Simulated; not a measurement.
This concerns the energy of one form of TaTe over another. The value is E(A) − E(B), in meV per atom.

A: TaTe (rock salt, Fm-3m), 2 atoms in the cell; this is a structure built by hand that this text hasn't matched to a measured one; metallic (partly filled levels) with PBE, k-point mesh 10×10×10 on the run's own vectors.
```
CELL_PARAMETERS angstrom
      0.00000     2.84859     2.84859
      2.84859     0.00000     2.84859
      2.84859     2.84859     0.00000
ATOMIC_POSITIONS crystal
  Ta 0.00000 0.00000 0.00000
  Te 0.50000 0.50000 0.50000
```

B: TaTe (Cmcm), 4 atoms in the cell; this is a structure built by hand that this text hasn't matched to a measured one; metallic (partly filled levels) with PBE, k-point mesh 10×8×10 on the run's own vectors.
```
CELL_PARAMETERS angstrom
      3.60689     0.00000     0.00000
      0.00000     0.00000    -4.76370
     -1.80345     5.09349     0.00000
ATOMIC_POSITIONS crystal
  Te 0.36284 0.25000 0.72567
  Ta 0.07774 0.25000 0.15548
  Te 0.63716 0.75000 0.27433
  Ta 0.92226 0.75000 0.84452
```

Computed with an electronic-structure code (plane waves, PAW), the program's default PAW set, cutoff 500 eV. The structures are at rest with PBE; other levels are single points on them. Neutral cells; Fermi-Dirac smearing of at most 0.05 eV in the solids, energies taken to zero width. The lattices are those relaxed with PBE, so at other levels the solids can be strained. A dispersion term (D3(BJ), or D4 for r2SCAN) was computed beside these levels and is taken off wherever the name lacks it. Nuclei at rest; no vibrational terms. Spin-orbit coupling is left out. No phonons were computed, so the higher form may be unstable once its symmetry is let go.

Task: Estimate the value that r2SCAN returns for this input.

Result: 744 meV/atom for A less B, so TaTe (Cmcm) (B) lies lower.

The program is a first-principles code.
